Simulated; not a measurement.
An input (PBE (PAW, spin-orbit coupling left out)):

Input:
```yaml
crystal:
  lattice:
    - [0, 2.1268735204, 2.1268735204]
    - [2.1268735204, 0, 2.1268735204]
    - [2.1268735204, 2.1268735204, 0]
  atoms:
    - { symbol: O, position: [0, 0, 0] }
    - { symbol: Mg, position: [0.5, 0.5, 0.5] }
basis: { ecutwfc: 420, ecutrho_ratio: 4, xc_grid: 2, fft_grid_basis: typed }
kpoints: { mp_grid: { grid: [31, 31, 31] } }
hamiltonian:
  xc: pbe
  dispersion: none
  pseudopotentials: { kind: paw }
total_charge: 0.019242
scf: { occupations: { method: fermi_dirac, width: 0.0259 }, convergence: { dr2_threshold: 0.0000000002 } }
relax: { f_tol: 0.005, max_steps: 30 }
output: { forces: true, stress: true }
checkpoint: { write: state.ck, write_every: 1000 }
```

**Question.** Which set-up lines will the program print for symmetry, k-points, plane waves at Γ and bands?

**Answer.** Space group Fm-3m (ITA 225) with 48 operations, k-points 816 of 29791, 339 plane waves at Γ, 12 bands.

Carriers are added with a uniform compensating background; total energy and stress of such cells depend on the potential's zero and are not compared. Relaxations keep the symmetry of their start, so a distortion to a lower symmetry or another phase is not found.
